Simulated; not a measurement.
For CsCl-type BaTe (model structure), PBE-D3(BJ) (plane waves, PAW) gives:

```
Item                          Value
-------------------  --------------
lattice parameter a         4.178 Å
formation enthalpy   -1.699 eV/atom
```

What does HSE06 (plane waves, PAW) give for the same quantities?


- lattice constant a: 4.228 Å (increases by 1.2 %)
- formation enthalpy: -1.880 eV/atom (moves by -0.181 eV/atom)

Changes are worked out from the printed values.

Unless a cell is named, each level is at its own relaxed cell (PBE-D3(BJ) 36.45, HSE06 37.80 Å³/atom).

Levels without +SOC leave out spin–orbit coupling, which shifts energies and cells of such heavy elements.

Caveats: hybrids on metals are sensitive to the k mesh and can open a false gap (HSE06). The program's density-functional and Hartree–Fock values are scalar-relativistic unless marked +SOC, with PAW data made under PBE.

A model structure was made by putting elements into a prototype or built by hand; it is no filed structure, need not be a known phase, and can be a saddle point held by its symmetry.
